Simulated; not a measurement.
## Response to strain in PbI2

Take PbI2 in the CdI2 type structure (space group P-3m1, No. 164; a = 4.560 Å, c = 7.054 Å) as the base.

Strains are applied to the cell and any free atomic positions relax.

Level of theory: r2SCAN+rVV10/PAW, scalar-relativistic without spin-orbit coupling.

Computed cases, in order: isotropic strain −5.83 %; isotropic strain −0.68 %; the unstrained base; isotropic strain +4.78 %.

Problem. Between which two neighbouring cases does the gap turn between direct and indirect?

Solution. Between the unstrained base (2.58 eV, direct at A) and isotropic strain +4.78 % (2.57 eV, indirect, H → A). The whole series: isotropic strain −5.83 %: 2.23 eV, direct at A; isotropic strain −0.68 %: 2.55 eV, direct at A; the unstrained base: 2.58 eV, direct at A; isotropic strain +4.78 %: 2.57 eV, indirect, H → A.

Spin-orbit coupling, missing from the scalar runs, can matter with I and Pb. No phonon test of stability was made.
